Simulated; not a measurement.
Gap of wurtzite GaAs, (10-10) cell, strained to AlP (GaAs held in this type, which need not be the stable form; held in plane at the lattice of AlP), on one geometry relaxed at PBE.

Values marked by level come from r2SCAN (plane waves to 500 eV, PAW); HSE06 (plane waves to 420 eV, PAW). Geometries and values that name no level are of the first. No spin–orbit coupling. Its k-point mesh 8×5×5, Fermi–Dirac width 0.01 eV. HSE06 ran on meshes of its own (5×3×3); its edges and gaps are taken over the mesh and over extra points off it, mostly where PBE has its edges.

```
level   gap (eV)
------  --------
r2SCAN       ___
HSE06       0.81
```

**Question.** Fill in the missing entries.

**Answer.** 
- r2SCAN, gap (eV): 0.47
